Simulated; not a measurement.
Start of a relaxation of zinc blende CdS, (001) cell, strained to CdSe +3.0% (CdS held in this type, which need not be the stable form; held in plane at the lattice of CdSe strained by +3 %):

```yaml
crystal:
  lattice:
    - [4.51311, 0.00000, 0.00000]
    - [0.00000, 4.51311, 0.00000]
    - [0.00000, 0.00000, 5.60685]
  atoms:
    - { symbol: Cd, position: [0.00000, 0.00000, 0.00000] }
    - { symbol: S, position: [0.50000, 0.00000, 0.25000] }
    - { symbol: Cd, position: [0.50000, 0.50000, 0.50000] }
    - { symbol: S, position: [0.00000, 0.50000, 0.75000] }
```

Calculation: PBE (plane waves to 420 eV, PAW). Spin–orbit coupling is left out. Its k-point mesh 7×7×6, Fermi–Dirac width 0.01 eV.

Held fixed: cell quantities a, b, angles; free forces relaxed under 0.01 eV/Å.

Question: What does it relax into, and how much energy is released?

Answer: The energy falls by 0.064 eV, and the end has space group I-4m2, which the start had and the run cannot lower.

```yaml
crystal:
  lattice:
    - [4.51311, 0.00000, 0.00000]
    - [0.00000, 4.51311, 0.00000]
    - [0.00000, 0.00000, 5.22712]
  atoms:
    - { symbol: Cd, position: [0.00000, 0.00000, 0.00000] }
    - { symbol: S, position: [0.50000, 0.00000, 0.25000] }
    - { symbol: Cd, position: [0.50000, 0.50000, 0.50000] }
    - { symbol: S, position: [0.00000, 0.50000, 0.75000] }
```
